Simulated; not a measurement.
MgSe (F-43m, No. 216, 2 atoms in the cell; start mp-13031; a measured phase of this formula has another space group) was calculated with PBEsol (plane waves, PAW).

Numerical settings: plane-wave cutoff 500 eV, 12×12×12 k mesh, gaussian smearing 0.02 eV, scalar-relativistic PAW data made under PBE.

Cell (relaxed at this level):

MgSe is modelled in the cubic space group F-43m (No. 216), the zinc blende structure, Pearson symbol cF8. Lattice parameters: a = b = c = 5.937 Å, α = β = γ = 90.00°. Mg on 4a is surrounded by 4 Se at 2.571 Å (tetrahedral). Se on 4d is surrounded by 4 Mg at 2.571 Å (tetrahedral). (Neighbours: up to the widest gap in distance over summed covalent radii, below 1.35, at either atom; cation-cation and far metal-metal contacts left out.)
(The calculation used a cell of 2 atoms; values per cell refer to that cell.)

Q: Give the computed band gap.

A: 
band gap: 2.52 eV (on the SCF k mesh)

Note: the relaxation could not lower the start's symmetry, so the cell can be a saddle point above a distorted one.

Spin–orbit coupling is not included.

Computed values are for the static lattice.

A start named mp-… is a Materials Project structure, which need not be a measured phase.
